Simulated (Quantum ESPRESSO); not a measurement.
## Worked example: self-consistent single point of a (001) slab of Al3Ni2 (cut from a parent of space group no. 164; 5 atoms in the cell) in Quantum ESPRESSO

Method of the run: LDA (PZ), PSlibrary PAW (LDA) pseudopotentials (plane waves; Quantum ESPRESSO).

This input was run:

```fortran
&control
 calculation = 'scf',
 prefix = 'scf',
 outdir = './tmp/',
 pseudo_dir = './',
 tprnfor = .true.,
 tstress = .true.,
/
&system
 ibrav = 4,
 celldm(1) = 7.570588402,
 celldm(3) = 4.35469114343,
 nat = 5,
 ntyp = 2,
 ecutwfc = 50,
 ecutrho = 300,
 occupations = 'smearing',
 smearing = 'fd',
 degauss = 0.0073499,
/
&electrons
 conv_thr = 1.0e-11,
 mixing_beta = 0.5,
 mixing_mode = 'local-TF',
/
ATOMIC_SPECIES
Al    26.9815  Al.pz-n-kjpaw_psl.1.0.0.UPF
Ni    58.6934  Ni.pz-n-kjpaw_psl.1.0.0.UPF
ATOMIC_POSITIONS crystal
Al    0.000000000    0.000000000    0.500003000
Al    0.333333333    0.666666667    0.401245000
Al    0.666666667    0.333333333    0.598755000
Ni    0.333333333    0.666666667    0.541130000
Ni    0.666666667    0.333333333    0.458870000
K_POINTS automatic
5 5 1  0 0 0
```

Output (repeated stretches shortened):

```
     file Al.pz-n-kjpaw_psl.1.0.0.UPF: wavefunction(s)  3S 3P renormalized
     file Ni.pz-n-kjpaw_psl.1.0.0.UPF: wavefunction(s)  4S 3D renormalized
     G-vector sticks info
     --------------------
     sticks:   dense  smooth     PW     G-vecs:    dense   smooth      PW
     Sum        1177     793    223               143389    78065   11977

     bravais-lattice index     =            4
     lattice parameter (alat)  =       7.5706  a.u.
     unit-cell volume          =    1636.3526 (a.u.)^3
     number of atoms/cell      =            5
     number of atomic types    =            2
     number of electrons       =        29.00
     number of Kohn-Sham states=           19
     kinetic-energy cutoff     =      50.0000  Ry
     charge density cutoff     =     300.0000  Ry
     scf convergence threshold =      1.0E-11
     mixing beta               =       0.5000
     number of iterations used =            8  local-TF  mixing
     Exchange-correlation= SLA  PZ   NOGX NOGC
                           (   1   1   0   0   0   0   0)

     crystal axes: (cart. coord. in units of alat)
               a(1) = (   1.000000   0.000000   0.000000 )
               a(2) = (  -0.500000   0.866025   0.000000 )
               a(3) = (   0.000000   0.000000   4.354691 )

     reciprocal axes: (cart. coord. in units 2 pi/alat)
               b(1) = (  1.000000  0.577350 -0.000000 )
               b(2) = (  0.000000  1.154701  0.000000 )
               b(3) = (  0.000000 -0.000000  0.229637 )

     ./Al.pz-n-kjpaw_psl.1.0.0.UPF
     Pseudo is Projector augmented-wave + core cor, Zval =  3.0
     Shape of augmentation charge: PSQ
     Using radial grid of 1135 points,  6 beta functions with:
     Q(r) pseudized with 0 coefficients

     ./Ni.pz-n-kjpaw_psl.1.0.0.UPF
     Pseudo is Projector augmented-wave + core cor, Zval = 10.0
     Shape of augmentation charge: PSQ
     Using radial grid of 1195 points,  6 beta functions with:
     Q(r) pseudized with 0 coefficients

     atomic species   valence    mass     pseudopotential
     Al                3.00    26.98150     Al( 1.00)
     Ni               10.00    58.69340     Ni( 1.00)

     12 Sym. Ops., with inversion, found

   Cartesian axes

     site n.     atom                  positions (alat units)
         1        Al     tau(   1) = (   0.0000000   0.0000000   2.1773586  )
         2        Al     tau(   2) = (  -0.0000000   0.5773503   1.7472980  )
         3        Al     tau(   3) = (   0.5000000   0.2886751   2.6073931  )
         4        Ni     tau(   4) = (  -0.0000000   0.5773503   2.3564540  )
         5        Ni     tau(   5) = (   0.5000000   0.2886751   1.9982371  )

     number of k points=     5  Fermi-Dirac smearing, width (Ry)=  0.0073
                       cart. coord. in units 2pi/alat
        k(    1) = (   0.0000000   0.0000000   0.0000000), wk =   0.0800000
        k(    2) = (   0.0000000   0.2309401   0.0000000), wk =   0.4800000
        k(    3) = (   0.0000000   0.4618802   0.0000000), wk =   0.4800000
        k(    4) = (   0.2000000   0.3464102   0.0000000), wk =   0.4800000
        k(    5) = (   0.2000000   0.5773503   0.0000000), wk =   0.4800000

     Dense  grid:   143389 G-vectors     FFT dimensions: (  45,  45, 192)

     Smooth grid:    78065 G-vectors     FFT dimensions: (  36,  36, 150)

     Initial potential from superposition of free atoms

     starting charge      28.9935, renormalised to      29.0000

     negative rho (up, down):  2.140E-04 0.000E+00

     Self-consistent Calculation

     iteration #  1     ecut=    50.00 Ry     beta= 0.50
     Davidson diagonalization with overlap
     ethr =  1.00E-02,  avg # of iterations =  3.2

     negative rho (up, down):  4.458E-07 0.000E+00

     total energy              =    -474.23359901 Ry
     estimated scf accuracy    <       2.55742650 Ry

     iteration #  2     ecut=    50.00 Ry     beta= 0.50
     Davidson diagonalization with overlap
     ethr =  8.82E-03,  avg # of iterations =  1.8

     total energy              =    -474.41239425 Ry
     estimated scf accuracy    <       0.63976902 Ry

     iteration #  3     ecut=    50.00 Ry     beta= 0.50
     Davidson diagonalization with overlap
     ethr =  2.21E-03,  avg # of iterations =  2.0

     total energy              =    -474.35124369 Ry
     estimated scf accuracy    <       0.42281092 Ry

   [... 20 blocks of this kind left out ...]

     iteration # 24     ecut=    50.00 Ry     beta= 0.50
     Davidson diagonalization with overlap
     ethr =  1.00E-13,  avg # of iterations =  5.0

     negative rho (up, down):  2.685E-04 0.000E+00

     total energy              =    -474.44000949 Ry
     estimated scf accuracy    <          1.6E-11 Ry

     iteration # 25     ecut=    50.00 Ry     beta= 0.50
     Davidson diagonalization with overlap
     ethr =  1.00E-13,  avg # of iterations =  2.0

     negative rho (up, down):  2.687E-04 0.000E+00

     End of self-consistent calculation

          k = 0.0000 0.0000 0.0000 (  9825 PWs)   bands (ev):

   -10.0952  -6.7899  -3.9158  -3.9158  -3.3335  -3.3335  -3.1848  -3.0158
    -2.1373  -2.1373  -1.8459  -1.8459  -1.5655   1.0647   2.1283   2.1283
     3.0310   3.3538   3.3538

          k = 0.0000 0.2309 0.0000 (  9797 PWs)   bands (ev):

    -9.5967  -6.3885  -4.4200  -3.7219  -3.6374  -3.2316  -2.8957  -2.7487
    -2.2002  -2.1805  -2.0266  -1.9162  -1.4074  -0.4265   0.5192   1.2094
     2.0164   2.9079   3.6179

   [... 3 blocks of this kind left out ...]

     the Fermi energy is    -0.5113 ev

!    total energy              =    -474.44000950 Ry
     estimated scf accuracy    <          2.1E-12 Ry
     smearing contrib. (-TS)   =      -0.00448713 Ry
     internal energy E=F+TS    =    -474.43552237 Ry

     The total energy is F=E-TS. E is the sum of the following terms:
     one-electron contribution =    -780.23294602 Ry
     hartree contribution      =     412.39469269 Ry
     xc contribution           =     -89.71616937 Ry
     ewald contribution        =     243.00349710 Ry
     one-center paw contrib.   =    -259.88459676 Ry

     convergence has been achieved in  25 iterations

     negative rho (up, down):  2.687E-04 0.000E+00

     Forces acting on atoms (cartesian axes, Ry/au):

     atom    1 type  1   force =     0.00000000   -0.00000000    0.00000000
     atom    2 type  1   force =     0.00000000    0.00000000    0.03215944
     atom    3 type  1   force =    -0.00000000   -0.00000000   -0.03215944
     atom    4 type  2   force =     0.00000000    0.00000000    0.00902279
     atom    5 type  2   force =     0.00000000    0.00000000   -0.00902279

     Total force =     0.047236     Total SCF correction =     0.000007

     negative rho (up, down):  2.687E-04 0.000E+00
          total   stress  (Ry/bohr**3)                   (kbar)     P=      -32.64
  -0.00027213   0.00000000   0.00000000          -40.03        0.00        0.00
   0.00000000  -0.00027213   0.00000000            0.00      -40.03        0.00
   0.00000000   0.00000000  -0.00012148            0.00        0.00      -17.87

   JOB DONE.
```

The run converged in 25 iterations.

The starting cell comes from a database of computed structures (which also holds hypothetical and non-ambient phases and stackings), without a prior relaxation at this level. The slab is cut from that crystal, and its faces are unrelaxed. Its lattice was rescaled by up to half a per cent. Spin polarisation is off.

Cost on one core of a shared machine: roughly 2 min.
